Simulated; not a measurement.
**The (31-40) surface of hcp Ru in its 1x1 cell, outermost plane spacing 0.22 Å in the ideal cut**

All values below come from PBE (plane waves to 420 eV, PAW).

Model: 34-atom slab, 10.7 Å thick at the start, 9x4x1 mesh, Fermi-Dirac 0.1 eV, dipole correction, all atoms relaxed; symmetry of the start imposed; no spin, no spin-orbit, no U.

surface energy (mean of both faces): 3.29 J/m²
surface energy before relaxation: 3.50 J/m²
work function of the top face: 4.40 eV
energy released by relaxation: 1.10 eV
cost: roughly 30 core-minutes
